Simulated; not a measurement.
**Worked sum: formation energy of BaTiO3 (R3m) from the elements**

Subject: the formation energy of BaTiO3 (R3m) from the elements. Reaction: Ti (hcp) + Ba (bcc) + 3/2 O2 (gas) → BaTiO3 (R3m). The sign is products less reactants. The value is per atom of the solid.

BaTiO3 (R3m), 5 atoms in the cell; spin state with PBE: run without spin. Conventional cell: a = b = 5.726 Å, c = 7.069 Å, α = β = 90.00°, γ = 120.00°.

Setting: static, neutral cells (PAW) whose structures rest at the PBE level. The program runs with its default PAW set. Other levels take these structures. The lattices are those relaxed with PBE, so at other levels the solids can be strained. A dispersion term (D3(BJ), or D4 for r2SCAN) was computed beside these levels and is taken off wherever the name lacks it. The PAW files were made for PBE and serve at the other functionals too. Space groups of crystals are read within 0.01 Å. The runs are scalar-relativistic, without spin-orbit coupling.

Total energies of the cells in eV, at zero smearing width. They compare only within one column; the weights balance every element.

```
cell          atoms  weight        r2SCAN
------------  -----  ------  ------------
BaTiO3 (R3m)      5      +2  -10183.82046
Ti (hcp)          2      −1   -5008.73695
Ba (bcc)          1      −2   -5964.45722
O2 (gas)          2      −3   -1131.96020
```

r2SCAN: 2 × (-10183.82046) − (-5008.73695) − 2 × (-5964.45722) − 3 × (-1131.96020) = -34.109 eV; dividing by 10 atoms gives -3.41 eV/atom.

What follows from the r2SCAN value: A formula unit of BaTiO3 has 5 atoms, so it forms with -3.4109 × 5 = -17.054 eV, or -1645.5 kJ/mol at 96.485 kJ/mol per eV.
